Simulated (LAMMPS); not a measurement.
MD from the melt across the composition of Cu (fcc) with a share x of Cu sites Ni; each row has its own temperature.

Method: classical MD, pair style eam, the elements' _u3.eam files (universal-3 set of Foiles, Baskes and Daw); code LAMMPS.

```tsv
x	volume	state	enthalpy	self-diffusion coefficient of Cu (not corrected for cell size)	T (K)
0.25	13.203 ± 0.002 Å³/atom	liquid	-3.2408 ± 0.0003 eV/atom	(3.12 ± 0.06) × 10^-5 cm²/s	1380
0.5	13.068 ± 0.001 Å³/atom	liquid	-3.4245 ± 0.0003 eV/atom	(2.97 ± 0.08) × 10^-5 cm²/s	1470
0.75	12.907 ± 0.002 Å³/atom	liquid	-3.6139 ± 0.0004 eV/atom	(3.25 ± 0.10) × 10^-5 cm²/s	1550
```

Caution: a run this short can hold a crystal over, or a liquid under, the potential's own melting point, which these runs don't give.

States go by the mean squared displacement: a species diffuses where it passes 1.5 Å², still rises and gives D over 1e-6 cm²/s; a crystal has left its structure where atoms lie 0.35 Å off their sites on average or a cubic box changes its shape by 3 %, or the axial ratios of another lie 8 % off the starting cell's, which the potential's own relaxation can also do.

Errors of D are the spread over four groups of atoms in one short run; a floor of about 5 %, a picked value, is safer.

Errors shown are sampling errors alone.
